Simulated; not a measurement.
## Effective masses and thermopower of BP under load (space group R3m)

Here is the system:

```yaml
crystal:
  lattice:
    - [0.00401, 2.26358, 2.26358]
    - [2.26358, 0.00401, 2.26358]
    - [2.26358, 2.26358, 0.00401]
  atoms:
    - { symbol: B, position: [0.00008, 0.00008, 0.00008] }
    - { symbol: P, position: [0.24992, 0.24992, 0.24992] }
```

Calculation: PBEsol with spin-orbit coupling, rigid bands (plane waves, PAW). Condition of this run: uniaxial stress along [111] of -1 GPa (compression positive) (the target of the relaxation). Cell: cell and atoms relaxed with PBEsol, then loaded as said.

- band gap: 1.10 eV
- electron conductivity mass (300 K, dilute): 0.33 mₑ
- hole conductivity mass (300 K, dilute): 0.42 mₑ
- effective density of states N_c (300 K): 4.1e19 cm⁻³
- effective density of states N_v (300 K): 2.0e19 cm⁻³
- density-of-states mass, electrons: 1.38 mₑ
- density-of-states mass, holes: 0.86 mₑ
- Seebeck coefficient, n-type 1e19 cm⁻³, 300 K: -336 μV/K
- best n-type power factor at 300 K for τ = 10 fs (along the cubic axes x, y and z, which are equivalent here; densities from 1e16 to 1e21 cm⁻³ tried, whether or not they can be reached): 19.7 μW/(cm·K²) at 1e20 cm⁻³
- Seebeck coefficient, p-type 1e19 cm⁻³, 300 K: 323 μV/K
- best p-type power factor at 300 K for τ = 10 fs (along the same cubic axes; densities from 1e16 to 1e21 cm⁻³ tried, whether or not they can be reached): 14.8 μW/(cm·K²) at 1e20 cm⁻³

Rigid bands; masses and Seebeck coefficients take one relaxation time τ for all states and one kind of carrier; polarons and phonon drag are left out.
